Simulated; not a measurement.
Element substitutions in VPbO3

Base system: VPbO$_{3}$ (space group P4mm, No. 99; a = 3.751 Å, c = 4.732 Å; ferromagnetic).

Each row replaces one element on all its sites; cell and atoms are relaxed.

Calculations: PBEsol (PAW; 420 eV plane waves; scalar-relativistic without spin-orbit coupling).

```csv
variant,c/a ratio,lattice parameter a,largest site moment
base,1.262,3.751 Å,0.67 μB
O → Se,1.257,4.677 Å,1.08 μB
Pb → Re,1.404,3.316 Å,0.69 μB
Pb → Si,1.323,3.565 Å,0.66 μB
```

The magnetic state is the one reached from the starting moments; the real material's order can differ, and small cells can't hold many antiferromagnetic ones. Whether these cells are dynamically stable was not tested. As relaxed here, VPbSe3, VReO3 and VSiO3 are hypothetical phases, not in the database extracts checked. No Hubbard U is applied, and correlation can decide whether such a compound is a metal.
